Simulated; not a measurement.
A calculation on GePd₂ (P-62m, No. 189) returned lattice constant a 6.687 Å, lattice parameter c 3.494 Å, equilibrium volume per atom 15.04 Å³/atom.

Question: Which level of theory produced these numbers?
A) PBE-D3(BJ)
B) r²SCAN
C) PBEsol
D) LDA

Answer: B, r²SCAN

The others give: PBEsol 6.702 Å, 3.403 Å, 14.71 Å³/atom; LDA 6.638 Å, 3.381 Å, 14.34 Å³/atom; PBE-D3(BJ) 6.751 Å, 3.377 Å, 14.81 Å³/atom.

Unless a cell is named, each level is at its own relaxed cell (LDA 14.34, PBE-D3(BJ) 14.81, PBEsol 14.71, r²SCAN 15.04 Å³/atom).

Caveats: the relaxation could not lower the start's symmetry, so the cell can be a saddle point above a distorted one (PBEsol, LDA, PBE-D3(BJ), r²SCAN). The program's density-functional and Hartree–Fock values are scalar-relativistic unless marked +SOC, with PAW data made under PBE.
